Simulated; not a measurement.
A periodic model of zinc-blende AlN, O on a N site: The frame is taken from a snapshot of dynamics held at 300 K (mean kinetic temperature of the stretch 291 K), run with the CHGNet potential and a short-range wall. The name is that of the starting crystal, which the dynamics can distort; the cell is held at a set size, which can lie a per cent or two off the relaxed lattice, and any defect was built in by hand and is neutral. The stretch lasted under a few ps.

```yaml
crystal:
  lattice:
    - [8.91225, 0.00000, 0.00000]
    - [0.00000, 8.91225, 0.00000]
    - [0.00000, 0.00000, 8.91225]
  atoms:
    - { symbol: Al, position: [0.99274, 0.99525, 0.00231] }
    - { symbol: N, position: [0.13620, 0.12255, 0.36541] }
    - { symbol: Al, position: [0.99086, 0.25686, 0.24471] }
    - { symbol: N, position: [0.11201, 0.37879, 0.12274] }
    - { symbol: Al, position: [0.25374, 0.99273, 0.24568] }
    - { symbol: N, position: [0.37193, 0.11451, 0.12270] }
    - { symbol: Al, position: [0.23841, 0.25160, 0.99285] }
    - { symbol: N, position: [0.37465, 0.38134, 0.37975] }
    - { symbol: Al, position: [0.00904, 0.00212, 0.49902] }
    - { symbol: N, position: [0.11472, 0.12634, 0.88631] }
    - { symbol: Al, position: [0.00553, 0.25023, 0.74382] }
    - { symbol: N, position: [0.13329, 0.36842, 0.62221] }
    - { symbol: Al, position: [0.25635, 0.00202, 0.75996] }
    - { symbol: N, position: [0.37621, 0.13040, 0.62165] }
    - { symbol: Al, position: [0.24802, 0.24700, 0.49297] }
    - { symbol: N, position: [0.37689, 0.36871, 0.87330] }
    - { symbol: Al, position: [0.00234, 0.51828, 0.99777] }
    - { symbol: N, position: [0.12813, 0.63608, 0.37855] }
    - { symbol: Al, position: [0.00737, 0.75294, 0.23702] }
    - { symbol: N, position: [0.12841, 0.86595, 0.11468] }
    - { symbol: Al, position: [0.24530, 0.49886, 0.25842] }
    - { symbol: N, position: [0.38385, 0.61623, 0.13461] }
    - { symbol: Al, position: [0.26616, 0.74245, 0.00461] }
    - { symbol: N, position: [0.38428, 0.87330, 0.37848] }
    - { symbol: Al, position: [0.99908, 0.50196, 0.50820] }
    - { symbol: N, position: [0.13087, 0.63053, 0.86662] }
    - { symbol: Al, position: [0.00554, 0.75047, 0.75306] }
    - { symbol: N, position: [0.13215, 0.88604, 0.62613] }
    - { symbol: Al, position: [0.25019, 0.49229, 0.75093] }
    - { symbol: N, position: [0.37531, 0.62872, 0.62953] }
    - { symbol: Al, position: [0.24758, 0.75560, 0.49451] }
    - { symbol: N, position: [0.38530, 0.86923, 0.87765] }
    - { symbol: Al, position: [0.50684, 0.99904, 0.99268] }
    - { symbol: O, position: [0.62403, 0.13269, 0.38049] }
    - { symbol: Al, position: [0.48448, 0.25431, 0.24476] }
    - { symbol: N, position: [0.61391, 0.36875, 0.12954] }
    - { symbol: Al, position: [0.74247, 0.98805, 0.24530] }
    - { symbol: N, position: [0.86272, 0.12823, 0.12708] }
    - { symbol: Al, position: [0.74540, 0.25711, 0.99422] }
    - { symbol: N, position: [0.87419, 0.38192, 0.36772] }
    - { symbol: Al, position: [0.48916, 0.00483, 0.50433] }
    - { symbol: N, position: [0.62787, 0.12151, 0.87402] }
    - { symbol: Al, position: [0.49781, 0.24779, 0.74165] }
    - { symbol: N, position: [0.62216, 0.37713, 0.61461] }
    - { symbol: Al, position: [0.75020, 0.98989, 0.75670] }
    - { symbol: N, position: [0.87294, 0.12740, 0.62379] }
    - { symbol: Al, position: [0.75601, 0.26115, 0.50036] }
    - { symbol: N, position: [0.87081, 0.38140, 0.88003] }
    - { symbol: Al, position: [0.50957, 0.49714, 0.99927] }
    - { symbol: N, position: [0.64132, 0.61796, 0.37362] }
    - { symbol: Al, position: [0.50201, 0.74780, 0.26089] }
    - { symbol: N, position: [0.61696, 0.86528, 0.12421] }
    - { symbol: Al, position: [0.74463, 0.50240, 0.23885] }
    - { symbol: N, position: [0.87326, 0.62724, 0.12614] }
    - { symbol: Al, position: [0.74936, 0.74809, 0.00850] }
    - { symbol: N, position: [0.86867, 0.87255, 0.37044] }
    - { symbol: Al, position: [0.50903, 0.51063, 0.50972] }
    - { symbol: N, position: [0.62260, 0.62997, 0.87394] }
    - { symbol: Al, position: [0.50011, 0.75045, 0.75595] }
    - { symbol: N, position: [0.61482, 0.87358, 0.62451] }
    - { symbol: Al, position: [0.73893, 0.49280, 0.75806] }
    - { symbol: N, position: [0.87256, 0.61772, 0.63065] }
    - { symbol: Al, position: [0.75752, 0.74586, 0.50178] }
    - { symbol: N, position: [0.87269, 0.87688, 0.87812] }
```

Method: PBE, scalar-relativistic without spin-orbit coupling (plane waves to 420 eV, PAW). Sampling: a 2×2×2 Γ-centred mesh; Fermi-Dirac width 0.02 eV; collinear spin, started from a total moment of 1 μB (the moments died out).

Task: What static pressure (without the ions' kinetic part) does the frame have on this sampling and cutoff?

Result: -5.24 GPa

Task: What forces act on the atoms?

Result: 
| atom | Fx | Fy | Fz |
|---|---|---|---|
| Al1 | 0.28 | 0.86 | 0.42 |
| N2 | -1.53 | 0.07 | 0.25 |
| Al3 | 0.53 | -0.96 | 0.08 |
| N4 | 1.41 | 0.53 | -0.08 |
| Al5 | -0.15 | -0.02 | -0.19 |
| N6 | 0.59 | 1.12 | -0.32 |
| Al7 | 0.97 | 0.24 | 1.54 |
| N8 | 0.14 | -0.70 | -0.07 |
| Al9 | -1.13 | 0.22 | -0.50 |
| N10 | 0.57 | -0.58 | -1.67 |
| Al11 | -1.17 | -0.16 | 1.02 |
| N12 | -1.09 | 0.57 | 0.09 |
| Al13 | -0.49 | -0.11 | -0.27 |
| N14 | -0.82 | -0.51 | 0.43 |
| Al15 | 0.70 | 0.49 | 0.07 |
| N16 | -0.08 | 0.37 | 0.17 |
| Al17 | -0.32 | -1.65 | -0.23 |
| N18 | -1.08 | -1.12 | -0.62 |
| Al19 | -1.11 | -0.50 | 1.90 |
| N20 | 0.36 | 0.88 | 0.37 |
| Al21 | 0.24 | 0.19 | -0.72 |
| N22 | -0.63 | 0.38 | -0.53 |
| Al23 | -0.52 | 0.05 | -0.53 |
| N24 | -0.97 | 0.65 | -0.48 |
| Al25 | 0.31 | -0.02 | -1.06 |
| N26 | 0.34 | -0.72 | 1.22 |
| Al27 | -0.65 | 0.56 | -0.83 |
| N28 | -0.38 | -0.82 | 0.28 |
| Al29 | 0.75 | 1.01 | -0.50 |
| N30 | -0.18 | -0.31 | -0.34 |
| Al31 | 1.05 | -0.10 | 1.75 |
| N32 | -1.21 | 1.08 | 0.26 |
| Al33 | -0.76 | -0.06 | 1.07 |
| O34 | -0.45 | -0.60 | -0.47 |
| Al35 | -0.14 | -0.15 | 0.31 |
| N36 | 1.40 | 0.43 | -0.81 |
| Al37 | 0.85 | 0.95 | 0.03 |
| N38 | 0.20 | -0.77 | 0.04 |
| Al39 | 0.18 | -1.11 | 0.82 |
| N40 | 0.02 | -0.32 | 0.84 |
| Al41 | 1.34 | -1.09 | 0.21 |
| N42 | -0.22 | 0.73 | -0.60 |
| Al43 | 0.74 | 0.33 | 0.84 |
| N44 | 0.52 | -0.85 | 1.78 |
| Al45 | -0.49 | 1.18 | -1.59 |
| N46 | 0.25 | -0.23 | -0.25 |
| Al47 | 0.22 | -0.47 | -0.07 |
| N48 | 0.60 | -0.11 | -0.61 |
| Al49 | -1.72 | 0.16 | 0.14 |
| N50 | -1.82 | 1.22 | 0.70 |
| Al51 | 0.51 | -1.09 | -0.62 |
| N52 | 0.45 | 1.06 | 0.43 |
| Al53 | 0.72 | -0.83 | 0.94 |
| N54 | 0.34 | 0.15 | -0.49 |
| Al55 | -0.22 | 0.20 | -1.25 |
| N56 | 1.20 | 0.52 | 0.27 |
| Al57 | -1.34 | 0.05 | -1.57 |
| N58 | 0.61 | -0.99 | 0.88 |
| Al59 | -0.18 | -0.29 | -1.42 |
| N60 | 1.38 | 0.38 | -0.18 |
| Al61 | 1.08 | 0.89 | -0.95 |
| N62 | 0.36 | 0.79 | 0.43 |
| Al63 | -0.68 | 0.24 | 0.06 |
| N64 | 0.33 | -1.32 | 0.16 |
(forces in eV/Å)
